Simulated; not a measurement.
Structures of equal composition on the (0001) surface of wurtzite AlN (Al plane on top): 2x2 Al adatom at H3; 2x2 Al adatom at T4. The slabs share one bottom face, and each structure is named by its start. These are constructed structures in small cells; real faces may alloy, dewet or reconstruct in larger ones, and not all known structures of the face are among them. Slabs of about 13 Å with all that they carry, Fermi-Dirac smearing of 0.025 eV. Bottom of the slabs: H caps. Relaxed from the named starts with such symmetry as they have, on meshes of like density; energies extrapolated to zero smearing; no spin-orbit coupling, no U. Spin-polarised runs, if any, are marked in brackets, and their order is one that fits the cell; the others ran without spin. Where a second, spin-polarised start was run, the lower counts.

Host crystal: wurtzite AlN, with a band gap (PBE, scalar-relativistic without spin-orbit coupling).

The numbers are results of r2SCAN, at the PBE geometry (plane waves to 500 eV, PAW), not measurements.

Task: Rank these by energy per 1x1 cell (lowest first), as r2SCAN, at the PBE geometry gives it.

Result: 2x2 Al adatom at T4 (0.000 eV, gap 0.65 eV on the mesh), 2x2 Al adatom at H3 (0.200 eV, gap 0.28 eV on the mesh)
